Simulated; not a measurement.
## Carrier properties of MgSe (F-43m)

```
MgSe
1.0
    0.00000     2.96856     2.96856
    2.96856     0.00000     2.96856
    2.96856     2.96856     0.00000
Mg Se
1 1
Cartesian
  0.00000   0.00000   0.00000
  1.48428   1.48428   1.48428
```

Calculation: r2SCAN, rigid bands (plane waves, PAW, scalar-relativistic). Condition of this run: functional r2SCAN on the same cell. How the cell was made: cell and atoms relaxed with PBEsol.

```json
{
 "band_gap": "3.36 eV",
 "electron conductivity mass (300 K, dilute)": "0.22 mₑ",
 "effective density of states N_c (300 K)": "2.5e18 cm⁻³",
 "density_of_states_mass_electrons": "0.22 mₑ",
 "Seebeck coefficient, n-type 1e19 cm⁻³, 300 K": "-124 μV/K"
}
```

Rigid bands; masses and Seebeck coefficients take one relaxation time τ for all states and one kind of carrier; polarons and phonon drag are left out. Spin-orbit coupling is left out. Geometry: cell and atoms relaxed with PBEsol.

MgSe (F-43m) is not the form stable at room temperature and pressure; it is a metastable, high-pressure, high- or low-temperature or hypothetical form.
